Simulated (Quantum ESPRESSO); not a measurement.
Worked example: self-consistent single point of CrBW (Fmmm, 6 atoms in the cell) in Quantum ESPRESSO

Level of theory: LDA (PZ), GBRV 1.5 ultrasoft (LDA) pseudopotentials (plane waves; Quantum ESPRESSO 7.5).

The input file:

```fortran
&control
  calculation = 'scf',
  prefix = 'crbw',
  outdir = './work',
  pseudo_dir = './',
  tprnfor = .true.,
  tstress = .true.,
/
&system
  ibrav = 10,
  celldm(1) = 8.663014781,
  celldm(2) = 1.65446188815,
  celldm(3) = 1.67733139627,
  nat = 6,
  ntyp = 3,
  ecutwfc = 50,
  ecutrho = 400,
  occupations = 'smearing',
  smearing = 'fd',
  degauss = 0.0073499,
/
&electrons
  conv_thr = 1e-10,
/
ATOMIC_SPECIES
Cr    51.9961  cr_lda_v1.5.uspp.F.UPF
B     10.8100  b_lda_v1.4.uspp.F.UPF
W    183.8400  w_lda_v1.2.uspp.F.UPF
ATOMIC_POSITIONS crystal
Cr   -1.328930000    0.328930000    0.328930000
Cr   -1.671070000    0.671070000    0.671070000
B    -2.250000000    0.750000000    0.750000000
B    -0.750000000    0.250000000    0.250000000
W    -1.165700000    0.165700000    0.834300000
W    -1.834300000    0.834300000    0.165700000
K_POINTS automatic
6 6 6  0 0 0
```

The program printed (abridged):

```
     G-vector sticks info
     --------------------
     sticks:   dense  smooth     PW     G-vecs:    dense   smooth      PW
     Sum        2167    1083    333                60909    21547    3697

     bravais-lattice index     =           10
     lattice parameter (alat)  =       8.6630  a.u.
     unit-cell volume          =     451.0481 (a.u.)^3
     number of atoms/cell      =            6
     number of atomic types    =            3
     number of electrons       =        62.00
     number of Kohn-Sham states=           37
     kinetic-energy cutoff     =      50.0000  Ry
     charge density cutoff     =     400.0000  Ry
     scf convergence threshold =      1.0E-10
     mixing beta               =       0.7000
     number of iterations used =            8  plain     mixing
     Exchange-correlation= SLA  PZ   NOGX NOGC
                           (   1   1   0   0   0   0   0)

     crystal axes: (cart. coord. in units of alat)
               a(1) = (   0.500000   0.000000   0.838666 )
               a(2) = (   0.500000   0.827231   0.000000 )
               a(3) = (   0.000000   0.827231   0.838666 )

     reciprocal axes: (cart. coord. in units 2 pi/alat)
               b(1) = (  1.000000 -0.604426  0.596185 )
               b(2) = (  1.000000  0.604426 -0.596185 )
               b(3) = ( -1.000000  0.604426  0.596185 )

     ./cr_lda_v1.5.uspp.F.UPF
     Pseudo is Ultrasoft + core correction, Zval = 14.0
     Using radial grid of  857 points,  6 beta functions with:
     Q(r) pseudized with  8 coefficients,  rinner =    0.950   0.950   0.950
                                                       0.950   0.950

     ./b_lda_v1.4.uspp.F.UPF
     Pseudo is Ultrasoft + core correction, Zval =  3.0
     Using radial grid of  781 points,  4 beta functions with:
     Q(r) pseudized with  8 coefficients,  rinner =    1.100   1.100   1.100

     ./w_lda_v1.2.uspp.F.UPF
     Pseudo is Ultrasoft + core correction, Zval = 14.0
     Using radial grid of  923 points,  8 beta functions with:
     Q(r) pseudized with  6 coefficients,  rinner =    1.350   1.350   1.350
                                                       1.350   1.350   1.350
                                                       1.350

     atomic species   valence    mass     pseudopotential
     Cr               14.00    51.99610     Cr( 1.00)
     B                 3.00    10.81000     B ( 1.00)
     W                14.00   183.84000     W ( 1.00)

      8 Sym. Ops., with inversion, found

   Cartesian axes

     site n.     atom                  positions (alat units)
         1        Cr     tau(   1) = (  -0.5000000   0.5442021  -0.8386657  )
         2        Cr     tau(   2) = (  -0.5000000   1.1102597  -0.8386657  )
         3        B      tau(   3) = (  -0.7500000   1.2408464  -1.2579985  )
         4        B      tau(   4) = (  -0.2500000   0.4136155  -0.4193328  )
         5        W      tau(   5) = (  -0.5000000   0.8272309  -0.2779338  )
         6        W      tau(   6) = (  -0.5000000   0.8272309  -1.3993976  )

     number of k points=    46  Fermi-Dirac smearing, width (Ry)=  0.0073
                       cart. coord. in units 2pi/alat
        k(    1) = (   0.0000000   0.0000000   0.0000000), wk =   0.0092593
        k(    2) = (  -0.1666667   0.1007377   0.0993642), wk =   0.0740741
        k(    3) = (  -0.3333333   0.2014754   0.1987284), wk =   0.0740741
   [... 43 lines left out ...]

     Dense  grid:    60909 G-vectors     FFT dimensions: (  54,  54,  72)

     Smooth grid:    21547 G-vectors     FFT dimensions: (  40,  40,  45)

     Initial potential from superposition of free atoms

     starting charge      59.7989, renormalised to      62.0000

     negative rho (up, down):  1.244E-01 0.000E+00

     Self-consistent Calculation

     iteration #  1     ecut=    50.00 Ry     beta= 0.70
     Davidson diagonalization with overlap
     ethr =  1.00E-02,  avg # of iterations =  2.0

     negative rho (up, down):  1.248E-01 0.000E+00

     total energy              =    -681.11718903 Ry
     estimated scf accuracy    <       2.45900315 Ry

     iteration #  2     ecut=    50.00 Ry     beta= 0.70
     Davidson diagonalization with overlap
     ethr =  3.97E-03,  avg # of iterations =  4.2

     negative rho (up, down):  1.253E-01 0.000E+00

     total energy              =    -680.12938943 Ry
     estimated scf accuracy    <       9.83055660 Ry

     iteration #  3     ecut=    50.00 Ry     beta= 0.70
     Davidson diagonalization with overlap
     ethr =  3.97E-03,  avg # of iterations =  6.5

     negative rho (up, down):  1.286E-01 0.000E+00

     total energy              =    -681.31085759 Ry
     estimated scf accuracy    <      13.36616652 Ry

   [... 11 blocks of this kind left out ...]

     iteration # 15     ecut=    50.00 Ry     beta= 0.70
     Davidson diagonalization with overlap
     ethr =  2.42E-13,  avg # of iterations =  3.7

     negative rho (up, down):  1.298E-01 0.000E+00

     total energy              =    -682.32644199 Ry
     estimated scf accuracy    <          1.1E-10 Ry

     iteration # 16     ecut=    50.00 Ry     beta= 0.70
     Davidson diagonalization with overlap
     ethr =  1.70E-13,  avg # of iterations =  3.2

     negative rho (up, down):  1.298E-01 0.000E+00

     End of self-consistent calculation

          k = 0.0000 0.0000 0.0000 (  2713 PWs)   bands (ev):

   -54.5074 -54.3392 -51.8053 -51.7265 -23.6209 -23.5802 -23.5224 -23.5073
   -23.3251 -23.2765 -19.1605 -19.1309 -18.9159 -18.6757 -18.2886 -18.1341
     7.7295  12.1447  14.2723  15.0067  15.1306  15.1650  15.9084  16.3403
    16.3449  16.7019  16.8448  17.3146  18.3472  18.6498  19.3360  19.6952
    19.7094  20.0871  20.3390  21.5790  21.7601

          k =-0.1667 0.1007 0.0994 (  2699 PWs)   bands (ev):

   -54.4982 -54.3484 -51.8008 -51.7312 -23.6100 -23.5761 -23.5292 -23.5116
   -23.3332 -23.2727 -19.1714 -19.0900 -18.9035 -18.6901 -18.3224 -18.1301
     8.0842  11.9628  14.0487  14.6515  15.1101  15.3908  15.7210  16.2904
    16.5142  16.7211  17.0370  17.6927  18.1528  18.4366  19.2067  19.6523
    19.8248  20.3463  20.4813  21.2463  21.5766

   [... 44 blocks of this kind left out ...]

     the Fermi energy is    19.3125 ev

!    total energy              =    -682.32644199 Ry
     estimated scf accuracy    <          9.7E-13 Ry
     smearing contrib. (-TS)   =      -0.01203137 Ry
     internal energy E=F+TS    =    -682.31441062 Ry

     The total energy is F=E-TS. E is the sum of the following terms:
     one-electron contribution =    -164.75821664 Ry
     hartree contribution      =     117.91427920 Ry
     xc contribution           =    -132.40990441 Ry
     ewald contribution        =    -503.06056877 Ry

     convergence has been achieved in  16 iterations

     negative rho (up, down):  1.298E-01 0.000E+00

     Forces acting on atoms (cartesian axes, Ry/au):

     atom    1 type  1   force =     0.00000000   -0.01198268   -0.00000000
     atom    2 type  1   force =     0.00000000    0.01198268    0.00000000
     atom    3 type  2   force =     0.00000000    0.00000000    0.00000000
     atom    4 type  2   force =     0.00000000    0.00000000   -0.00000000
     atom    5 type  3   force =    -0.00000000    0.00000000   -0.00728799
     atom    6 type  3   force =     0.00000000    0.00000000    0.00728799

     Total force =     0.019834     Total SCF correction =     0.000002

     negative rho (up, down):  1.298E-01 0.000E+00
          total   stress  (Ry/bohr**3)                   (kbar)     P=     -140.87
  -0.00096676   0.00000000   0.00000000         -142.22        0.00        0.00
   0.00000000  -0.00092910   0.00000000            0.00     -136.67        0.00
   0.00000000   0.00000000  -0.00097698            0.00        0.00     -143.72

   JOB DONE.
```

The run converged in 16 iterations.

The starting cell comes from a database of computed structures (which also holds hypothetical and non-ambient phases and stackings), without a prior relaxation at this level. Spin polarisation is off. With a pressure of about -14 GPa the cell is away from its equilibrium volume at this level.

Cost on one core of a shared machine: roughly 2 min.
